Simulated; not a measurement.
A bare Al wire along [100], 25 atoms a period, stretched and compressed along its axis from its relaxed period of 3.910 Å, atoms relaxed at each length.

Calculation: PBE (plane waves to 420 eV, PAW). Mesh 1×1×16. No spin polarisation. It repeats along c; a and b span vacuum. An idealised model, cut from the bulk lattice. Only distortions within the start's symmetry and period were free. Buckling under compression is shut out by symmetry and the short period. Energies are free energies at a Fermi–Dirac width of 0.05 eV, from the unstrained cell.

```json
[
 {"strain (%)": "-3.0", "energy (meV a period)": "+180", "axial force (nN)": "-3.14"},
 {"strain (%)": "-1.5", "energy (meV a period)": "+44", "axial force (nN)": "-2.75"},
 {"strain (%)": "0.0", "energy (meV a period)": "0", "axial force (nN)": "+0.02"},
 {"strain (%)": "+1.5", "energy (meV a period)": "+14", "axial force (nN)": "+1.11"},
 {"strain (%)": "+3.0", "energy (meV a period)": "+88", "axial force (nN)": "+2.93"},
 {"strain (%)": "+6.0", "energy (meV a period)": "+458", "axial force (nN)": "+6.64"}
]
```
